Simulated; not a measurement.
## A self-consistent single point of VOs (Pm-3m, 2 atoms in the cell) with the unnamed code

Computed with PBEsol, PAW files made with PBE (plane waves; the unnamed code).

Input:

Unnamed-code input:
```yaml
# VOs
crystal:
  lattice:
    - [2.942664, 0.000000, 0.000000]
    - [0.000000, 2.942664, 0.000000]
    - [0.000000, 0.000000, 2.942664]
  atoms:
    - { symbol: V, position: [0.000000, 0.000000, 0.000000], spin: 2.0 }
    - { symbol: Os, position: [0.500000, 0.500000, 0.500000] }
kpoints:
  mp_grid: { grid: [9, 9, 9] }
hamiltonian:
  xc: pbesol
  pseudopotentials: { paw: { folder: ./paw }, kind: paw }
magnetization:
  spin_polarized: true
scf:
  occupations: { method: fermi_dirac, width: 0.1 }
output:
  forces: true
  eigenvalues: true
  stress: true
```

Output, abridged:

```
WARN basis.ecutwfc = 420 eV, the default
WARN dft: RAYON_NUM_THREADS=1 ignored (pool sized by the plan → 1); use --threads N
Pseudopotentials: kind: paw
Pseudopotential: V, paw, valence charge 13
Pseudopotential: Os, paw, valence charge 16
Crystal: 2 atoms, lattice volume = 25.481 Å³
Basis set: ecut = 420 eV, 485 PW (Γ), exchange–correlation on 40×40×40 points (8 copies of the dense FFT grid, shifted against one another)
Bands: 20, of which v1, the nominal top of the filled ones, is band 15 counted from 1 (14 counted from 0)
Symmetry: 48 space group operations
Space group: Pm-3m (ITA 221), of the structure as read, at distance tolerance 2.9e-5 Å
Magnetic group: BNS 221.92 (UNI 1594), of the structure as read, at distance tolerance 2.9e-5 Å
k-points: 35 of 729
PAW frozen core: V, regenerated for the run's functional, and the local potential with it
PAW frozen core: Os, regenerated for the run's functional, and the local potential with it
Initial density: superposition of atomic densities (chi_scale 0.1, normalization cell)
Starting moments: Σ|m| = 2 μB on 1 of 2 sites
Initial wavefunctions: pseudopotential atomic-orbital guess
Eigensolver: davidson
Functional: x = pbesol(κ = 0.804, μ = 0.12345679012345678), c = pbesol(β = 0.046)
SCF iter   1: F=—  HF=-14139.595454 eV  |F-HF|=—  |Δ(HF+E_count)|=         —  Δρ=1.33e-1 (↑1.33e-1 ↓5.79e-2)  dr2=2.50e0  dr2_m=1.83e0  M=0.308 μB ∫|m|=0.366 μB  β_m=0.30  ethr=3.10e-3  ⟨swp⟩=4.6  Hψ=5302  notcnv=0
Mixer restart at iter 1: flushing history
all-band conjugate gradients solve this SCF's bands
preconditioner: auto → none
SCF iter   2: F=—  HF=-14138.194116 eV  |F-HF|=—  |Δ(HF+E_count)|=    1.40e0  Δρ=8.18e-2 (↑8.18e-2 ↓5.00e-2)  dr2=7.37e-1  dr2_m=8.54e-1  M=0.322 μB ∫|m|=0.386 μB  β_m=0.54  ethr=3.10e-3  ⟨swp⟩=2.8  Hψ=2872  notcnv=0
SCF iter   3: F=—  HF=-14138.067249 eV  |F-HF|=—  |Δ(HF+E_count)|=   1.27e-1  Δρ=3.18e-2 (↑3.18e-2 ↓1.33e-2)  dr2=4.48e-1  dr2_m=7.43e-2  M=0.236 μB ∫|m|=0.281 μB  β_m=0.47  ethr=2.54e-3  ⟨swp⟩=2.1  Hψ=2586  notcnv=0
   [... lines left out ...]
SCF iter  10: F=—  HF=-14138.040683 eV  |F-HF|=—  |Δ(HF+E_count)|=   8.76e-7  Δρ=3.20e-5 (↑3.20e-5 ↓2.70e-5)  dr2=2.59e-8  dr2_m=2.01e-7  M=0.000 μB ∫|m|=0.001 μB  β_m=0.96  ethr=8.61e-9  ⟨swp⟩=2.1  Hψ=2010  notcnv=0
SCF iter  11: F=—  HF=-14138.040683 eV  |F-HF|=—  |Δ(HF+E_count)|=   2.84e-8  Δρ=4.03e-6 (↑2.31e-6 ↓4.03e-6)  dr2=2.06e-9  dr2_m=2.20e-9  M=0.000 μB ∫|m|=0.000 μB  β_m=0.95  ethr=8.92e-11  ⟨swp⟩=2.1  Hψ=2263  notcnv=0
SCF iter  12: F=—  HF=-14138.040683 eV  |F-HF|=—  |Δ(HF+E_count)|=  2.18e-11  Δρ=3.22e-7 (↑3.22e-7 ↓2.75e-7)  dr2=8.79e-12  dr2_m=1.85e-11  M=0.000 μB ∫|m|=0.000 μB  β_m=0.98  ethr=7.09e-12  ⟨swp⟩=1.5  Hψ=1682  notcnv=0
SCF iter  13: F=-14138.040683 eV  HF=-14138.040683 eV  |F-HF|=7.28e-12  |Δ(HF+E_count)|=  9.09e-12  Δρ=5.81e-8 (↑5.81e-8 ↓5.43e-8)  dr2=1.29e-12  dr2_m=4.61e-13  M=0.000 μB ∫|m|=0.000 μB  ethr=1.00e-12  ⟨swp⟩=1.0  Hψ=3080  notcnv=0
SCF 1 converged in 13 iterations: F = -14138.040683 eV  dr2 = 1.29e-12
Crystal: 2 atoms, lattice volume = 25.481 Å³
Starting moments: Σ|m| = 7 μB on 2 of 2 sites
SCF iter   1: F=—  HF=-14135.265332 eV  |F-HF|=—  |Δ(HF+E_count)|=         —  Δρ=2.37e-1 (↑2.37e-1 ↓1.88e-1)  dr2=1.16e0  dr2_m=1.04e1  M=1.376 μB ∫|m|=1.376 μB  β_m=0.30  ethr=3.10e-3  ⟨swp⟩=4.6  Hψ=5191  notcnv=0
preconditioner: auto → none
SCF iter   2: F=—  HF=-14136.477473 eV  |F-HF|=—  |Δ(HF+E_count)|=    1.21e0  Δρ=1.72e-1 (↑1.72e-1 ↓1.41e-1)  dr2=5.53e-1  dr2_m=5.61e0  M=1.128 μB ∫|m|=1.129 μB  β_m=0.30  ethr=3.10e-3  ⟨swp⟩=2.0  Hψ=2262  notcnv=0  defer=17
SCF iter   3: F=—  HF=-14137.105332 eV  |F-HF|=—  |Δ(HF+E_count)|=   6.28e-1  Δρ=1.14e-1 (↑1.06e-1 ↓1.14e-1)  dr2=4.88e-2  dr2_m=2.81e0  M=1.070 μB ∫|m|=1.071 μB  β_m=0.30  ethr=1.91e-3  ⟨swp⟩=2.7  Hψ=2691  notcnv=0  defer=17
SCF iter   4: F=—  HF=-14137.517638 eV  |F-HF|=—  |Δ(HF+E_count)|=   4.12e-1  Δρ=8.43e-2 (↑8.43e-2 ↓8.23e-2)  dr2=1.36e-1  dr2_m=1.60e0  M=0.905 μB ∫|m|=0.910 μB  β_m=0.30  ethr=1.68e-4  ⟨swp⟩=2.3  Hψ=2821  notcnv=0  defer=11
SCF iter   5: F=—  HF=-14137.744543 eV  |F-HF|=—  |Δ(HF+E_count)|=   2.27e-1  Δρ=6.46e-2 (↑6.46e-2 ↓5.91e-2)  dr2=9.77e-2  dr2_m=8.78e-1  M=0.816 μB ∫|m|=0.822 μB  β_m=0.30  ethr=1.68e-4  ⟨swp⟩=2.4  Hψ=2051  notcnv=0  defer=7
SCF iter   6: F=—  HF=-14137.857501 eV  |F-HF|=—  |Δ(HF+E_count)|=   1.13e-1  Δρ=4.49e-2 (↑4.49e-2 ↓4.49e-2)  dr2=2.32e-4  dr2_m=4.71e-1  M=0.761 μB ∫|m|=0.766 μB  β_m=0.30  ethr=1.68e-4  ⟨swp⟩=2.0  Hψ=1971  notcnv=0  defer=7
SCF iter   7: F=—  HF=-14137.925743 eV  |F-HF|=—  |Δ(HF+E_count)|=   6.82e-2  Δρ=3.41e-2 (↑3.41e-2 ↓3.40e-2)  dr2=1.11e-4  dr2_m=2.71e-1  M=0.693 μB ∫|m|=0.699 μB  β_m=0.30  ethr=8.02e-7  ⟨swp⟩=2.0  Hψ=2640  notcnv=0  defer=1
Mixer restart at iter 7: flushing history
spin-set hold released at iteration 7 (site moments contracting)
   [... lines left out ...]
iter 16 did not close the SCF: its close was put off for a magnetic moment that had not settled (scf_convergence_deferred on its scf_iter line)
WARN: the starting moments were not kept: the SCF closed with an absolute magnetisation of 2.7e-6 μB, where they sum to 2 μB in size (1 site) …
Absolute magnetization: 0.0000 μB (∫|ρ↑−ρ↓|, with the PAW one-centre terms)
Free energy (F): -14138.040683 eV
Fermi energy:    23.752140 eV
   [... lines left out ...]
--- Stress (GPa, compression-positive) ---
       16.465600      -0.000000       0.000000
       -0.000000      16.465600       0.000000
        0.000000       0.000000      16.465600
  P = ⅓ Tr σ = 16.4656 GPa (164.656 kbar)
  The stress holds the Pulay correction. Without it, at fixed plane waves, as pw.x and ABINIT print it: P = 16.2590 GPa
--- Band table (eV; the first three rows and the last of 70) ---
  k-point 0 ↑: bands = ["-62.9914", "-40.7515", "-22.2961", "-22.2961", "-22.2961", "-14.6064", "-14.6064", "-14.6064", "13.8189", "16.9708", "16.9708", "21.4943", "21.4943", "21.4943", "24.6482", "24.6482", "26.6594", "26.6594", "26.6594", "32.8714"]
  k-point 1 ↑: bands = ["-62.9901", "-40.7496", "-22.3232", "-22.2917", "-22.2917", "-14.6371", "-14.6088", "-14.6088", "14.1182", "17.1157", "17.2111", "21.4498", "21.4498", "21.6139", "24.3502", "24.7555", "26.0557", "26.0557", "26.4721", "31.9004"]
  k-point 2 ↑: bands = ["-62.9867", "-40.7449", "-22.3911", "-22.2803", "-22.2803", "-14.7142", "-14.6147", "-14.6147", "14.9381", "17.5345", "17.8625", "21.3564", "21.3564", "21.9620", "23.5578", "24.9016", "24.9016", "25.0390", "25.9556", "29.8784"]
  k-point 34 ↓: bands = ["-62.9594", "-40.6919", "-22.4835", "-22.4804", "-22.4804", "-14.8125", "-14.8125", "-14.8058", "18.6646", "18.8382", "18.8382", "21.0293", "21.1127", "21.1127", "24.9111", "24.9111", "25.4352", "25.4352", "31.2632", "33.3043"]
```

The run converged, with 30 iterations in all over 2 SCF loops.

The starting cell comes from a database of computed structures (which also holds hypothetical and non-ambient phases and stackings), without a prior relaxation at this level. Its lattice was rescaled by a random factor within 2.5 % of one. Spin-orbit coupling is off. The starting moments vanished: the run ended non-magnetic, which need not be the lowest state. The program warned that a starting moment was not kept. With a pressure of about 16 GPa the cell is away from its equilibrium volume at this level. The unnamed code's pressure includes its estimate of the finite-basis (Pulay) stress.
